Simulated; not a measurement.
## Stackings of GaSe on GaSe

Shifts are of the upper layer in fractions of its own cell; each row is held in its registry by symmetry or ends near it. The vacuum step is the top level less the bottom one. Sheets.

Methods: PBE+D3(BJ) (plane waves to 420 eV, PAW); PBE (plane waves to 420 eV, PAW); r2SCAN (plane waves to 500 eV, PAW). Geometries and values that name no level are of the first. No spin–orbit coupling; PBE gaps are too small against experiment. A dipole correction is on. By symmetry the vacuum step is zero in the P-3m1 and P-6m2 stacks, so the -0.01 eV there is numerical noise; only the P3m1 stack can have a real step.

```json
[
 {"registry and contact": "antiparallel, no shift; facing atoms over hollows or bridges", "space group": "P-3m1", "spacing (Å)": "3.19", "energy over the lowest (meV/Å²)": "0.3", "vacuum step (eV)": "0.00", "PBE gap (eV)": "1.53"},
 {"registry and contact": "antiparallel, shifted by (1/3,2/3); facing Se atop Se", "space group": "P-3m1", "spacing (Å)": "3.78", "energy over the lowest (meV/Å²)": "6.2", "vacuum step (eV)": "-0.01", "PBE gap (eV)": "1.65"},
 {"registry and contact": "antiparallel, shifted by (2/3,1/3); facing atoms over hollows or bridges", "space group": "P-3m1", "spacing (Å)": "3.11", "energy over the lowest (meV/Å²)": "0.0", "vacuum step (eV)": "0.00", "PBE gap (eV)": "1.48"},
 {"registry and contact": "parallel, no shift; facing Se atop Se", "space group": "P-6m2", "spacing (Å)": "3.79", "energy over the lowest (meV/Å²)": "6.2", "vacuum step (eV)": "0.00", "PBE gap (eV)": "1.65"},
 {"registry and contact": "parallel, shifted by (1/3,2/3); facing atoms over hollows or bridges", "space group": "P3m1", "spacing (Å)": "?", "energy over the lowest (meV/Å²)": "0.1", "vacuum step (eV)": "-0.02", "PBE gap (eV)": "1.51"}
]
```

Complete the blanks.


- parallel, shifted by (1/3,2/3); facing atoms over hollows or bridges, spacing (Å): 3.15
